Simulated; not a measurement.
## By hand: reaction energy

Consider the reaction energy. Reaction: 1/2 Ti (hcp) + Cl2 (gas) → 1/2 TiCl4 (gas). A negative value means that the right-hand side lies lower.

Setting: static, neutral cells (PAW) whose structures rest at the PBE level. The program runs with its default PAW set. Other levels take these structures. The lattices are those relaxed with PBE, so at other levels the solids can be strained, which adds to the spread. A dispersion term (D3(BJ), or D4 for r2SCAN) was computed beside these levels and is taken off wherever the name lacks it.

Total energies of the cells in eV, at zero smearing width. They compare only within one column; the weights balance every element.

```
cell         atoms  weight       r2SCAN    r2SCAN+D4
-----------  -----  ------  -----------  -----------
Ti (hcp)         2      −1  -5008.73694  -5008.87138
TiCl4 (gas)      5      +2  -6847.45860  -6847.51370
Cl2 (gas)        2      −4  -2167.03331  -2167.03969
```

r2SCAN: − (-5008.73694) + 2 × (-6847.45860) − 4 × (-2167.03331) = -18.047 eV; dividing by 4 gives -4.51 eV.

r2SCAN+D4: − (-5008.87138) + 2 × (-6847.51370) − 4 × (-2167.03969) = -17.997 eV; dividing by 4 gives -4.50 eV.

What follows from the r2SCAN value: Per mole of the reaction as written, -4.512 eV × 96.485 = -435.3 kJ.
